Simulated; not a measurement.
Results of r²SCAN0 (plane waves, PAW) for antifluorite Li2Te.

Numerical settings: plane-wave cutoff 520 eV, 8×8×8 k mesh, Fermi–Dirac smearing 0.01 eV, scalar-relativistic PAW data made under PBE.

Response to compression and expansion:

```
V (Å³/atom)  P (GPa)  direct gap at Γ (eV)  smallest gap on the k mesh (eV)
-----------  -------  --------------------  -------------------------------
21.623          1.56                 5.287                            4.024
22.414          0.44                 5.122                            4.070
22.761          0.00                 5.053                            4.088
23.330         -0.65                 4.944                            4.116
23.899         -1.22                 4.840                            4.140
```

The fundamental gap (4.09 eV at the equilibrium volume, on the SCF mesh) lies elsewhere than Γ–Γ.

Spin–orbit coupling is not included; with these elements it can move the gap by several tenths of an eV or more.
